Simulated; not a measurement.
# Response to strain in TiC

The parent structure is TiC in the rock salt structure (space group Fm-3m, No. 225; a = 4.333 Å; relaxed with 0.1 eV smearing). Axes: x, y, z lie along the cube axes.

Strains are applied to the cell and any free atomic positions relax; under biaxial strain the out-of-plane vector relaxes too.

All numbers come from PBE, PAW, 420 eV (spin-orbit coupling left out).

Candidates:
(a) biaxial strain +2.22 %, plane normal [110], relaxed out of plane
(b) isotropic strain +5.07 %
(c) uniaxial strain ε_zz = +5.53 %

Notes on the quantities. energy relative to the base: free energy F.

### Question
Order them by energy relative to the base, lowest first.

### Answer
(a) biaxial strain +2.22 %, plane normal [110], relaxed out of plane (+16 meV/atom), (c) uniaxial strain ε_zz = +5.53 % (+40 meV/atom), (b) isotropic strain +5.07 % (+158 meV/atom)

A biaxial case was relaxed in a doubled cell and then solved in the primitive one. Whether these cells are dynamically stable was not tested. The base started in Pnma and relaxed to Fm-3m at this level. The final runs are not spin-polarised.
